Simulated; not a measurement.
The reference is C in the diamond structure (space group Fd-3m, No. 227; a = 3.572 Å).

Calculations: plane-wave PAW DFT at the PBE level (unnamed code 420 eV), no spin-orbit coupling, earlier PAW set.

One change was made to it. Results:

The band gap goes from 4.13 eV to zero; the shortest interatomic distance goes up by 1.568 bohr, from 2.923 bohr to 4.491 bohr.

### Question
Which of these changes matches the shifts?
A) C → Be
B) C → S
C) C → Au
D) C → P

### Answer
D, C → P. For comparison, the shortest interatomic distance in the other runs: C → S gives 4.738 bohr; C → Be gives 4.007 bohr; C → Au gives 5.042 bohr.

Whether these cells are dynamically stable was not tested. As relaxed here, P, S, Be and Au are hypothetical phases, not in the database extracts checked.
